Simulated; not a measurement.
Base system: SiC in the zinc blende structure (space group F-43m, No. 216; a = 4.380 Å). Axes: x, y, z lie along the cube axes.

Calculations: PBE, no SOC.

Before the change:

```
Quantity               Value
-------------------  -------
Band gap             1.37 eV
Smallest direct gap  4.53 eV
```

Perturbation: the cell is stretched by 2.00 % along z with no lateral relaxation, atoms relaxed at fixed cell.

Q: What does the calculation give for the energy relative to the base after the change?

A: The energy goes up by 5.0 meV/atom.

Q: How does this affect the band gap?

A: The band gap shrinks by 0.085 eV, from 1.37 eV to 1.29 eV.

Q: How does this affect the smallest direct gap?

A: The smallest direct gap decreases by 0.04 eV (4.53 eV → 4.49 eV).

The cells carry an imposed strain or load. Whether these cells are dynamically stable was not tested.
